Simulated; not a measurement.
A short convergence ladder for SrCl2 (I4mm, 3 atoms in the cell)

```yaml
crystal:
  lattice:
    - [0.00000, 3.50745, 3.50745]
    - [3.50745, 0.00000, 3.50745]
    - [3.50745, 3.50745, 0.00000]
  atoms:
    - { symbol: Sr, position: [0.00713, 0.00713, 0.99287] }
    - { symbol: Cl, position: [0.25000, 0.25000, 0.25000] }
    - { symbol: Cl, position: [0.75000, 0.75000, 0.75000] }
```

Base method: PBE (plane waves, PAW).

Base settings: basis.ecutwfc = 30.9 Ry; kpoints.mp_grid.grid = 6 6 6; hamiltonian.xc = pbe; hamiltonian.pseudopotentials = {kind: paw} (the program's default PAW files); scf.occupations.method = fermi_dirac; scf.occupations.width = 0.0007 Ry.

**The width of Fermi-Dirac smearing**

The mesh stays at the base's, so the ladder's end is converged at best in this setting alone.

Only quantities that move along the ladder and can be compared are tabulated.

| scf.occupations.width | free energy less the last step's (meV/atom) | pressure (GPa) | gap on the mesh (eV) |
|---|---|---|---|
| 0.0735 Ry | -132.76 | 1.44 | 5.361 |
| 0.0367 Ry | -1.87 | 0.44 | 5.279 |
| 0.0147 Ry | 0.00 | 0.42 | 5.277 |
| 0.0073 Ry | 0.00 | 0.42 | 5.277 |
| 0.0015 Ry | 0.00 | 0.42 | 5.277 |

Widest scf.occupations.width that holds the gap on the mesh within 0.02 eV of the last step, with all finer ones: 0.0367 Ry; the step before is off by 0.084 eV.

Widest scf.occupations.width that holds the free energy within 0.5 meV/atom of the last step, with all finer ones: 0.0147 Ry; the step before is off by 1.9 meV/atom.

Widest scf.occupations.width that holds the pressure within 0.5 GPa of the last step, with all finer ones: 0.0367 Ry; the step before is off by 1.0 GPa.

On the base run: the starting cell has typed, rounded lattice constants, without a prior relaxation at this level. Its lattice was rescaled by up to half a per cent. One atom was moved a little off its site on purpose. The program's pressure includes its estimate of the finite-basis (Pulay) stress.

Keys are those of the program.
